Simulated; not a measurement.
SrO2 (I4/mmm, No. 139; cell taken from a computed entry) was calculated with HSE06 (plane waves, PAW).

Settings: plane-wave cutoff 460 eV, 10×10×10 k mesh, Fermi–Dirac smearing 0.01 eV, scalar-relativistic PAW data made under PBE.

Cell (relaxed with PBEsol):

```cif
data_O2Sr
_chemical_formula_sum 'Sr1 O2'
_space_group_name_H-M_alt 'P 1'
_space_group_IT_number 1
_cell_length_a 4.13625
_cell_length_b 4.13625
_cell_length_c 4.13625
_cell_angle_alpha 129.728
_cell_angle_beta 129.728
_cell_angle_gamma 73.843
loop_
_space_group_symop_operation_xyz
  'x, y, z'
loop_
_atom_site_label
_atom_site_type_symbol
_atom_site_fract_x
_atom_site_fract_y
_atom_site_fract_z
_atom_site_occupancy
Sr1 Sr 0.00000 0.00000 0.00000 1
O1 O 0.38827 0.38827 0.00000 1
O2 O 0.61173 0.61173 0.00000 1
```

Problem. Give the computed band gap and direct gap at Γ.

Solution. 
* **band gap**: 4.64 eV (on the SCF k mesh)
* **direct gap at Γ**: 7.05 eV

Note: cell and atoms aren't relaxed at this level (largest force component 0.46 eV/Å, pressure 1.5 GPa).

Spin–orbit coupling is not included.

Static lattice: no zero-point or thermal effects.
